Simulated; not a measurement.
By hand: surface energy of the Zr(0001) slab, the mean of its two faces

Subject: the surface energy of the Zr(0001) slab, the mean of its two faces. Reaction: 4 Zr (hcp) → cell A.

A: a slab of Zr (hcp, P6₃/mmc) cut along (0001), 4 atoms, hexagonal cell of 3.23 Å (9.0 Å²), symmetry P-3m1, 7.6 Å thick under 16 Å of vacuum, in-plane vectors held at the crystal's; planes from bottom to top: Zr × 4; all atoms within 0.5 Å of the crystal's sites, so no reconstruction; spin state with PBE: run without spin.

Setting: static, neutral cells (PAW) whose structures rest at the PBE level. The program runs with its PAW set soft_1. Other levels take these structures. The lattices are those relaxed with PBE, so at other levels the solids can be strained, which adds to the spread. A dispersion term (D3(BJ), or D4 for r2SCAN) was computed beside these levels and is taken off wherever the name lacks it.

Total energies of the cells in eV, at zero smearing width. They compare only within one column; the weights balance every element.

| cell | atoms | weight | PBE | LDA |
|---|---|---|---|---|
| A: Zr(0001) slab | 4 | +1 | -16733.61607 | -16307.77538 |
| Zr (hcp) | 2 | −2 | -8367.72073 | -8154.89935 |

PBE: (-16733.61607) − 2 × (-8367.72073) = 1.8254 eV; dividing by 2 × 9.040 Å² and converting at 16.022 J/m² per eV/Å² gives 1.62 J/m².

LDA: (-16307.77538) − 2 × (-8154.89935) = 2.0233 eV; dividing by 2 × 9.040 Å² and converting at 16.022 J/m² per eV/Å² gives 1.79 J/m².
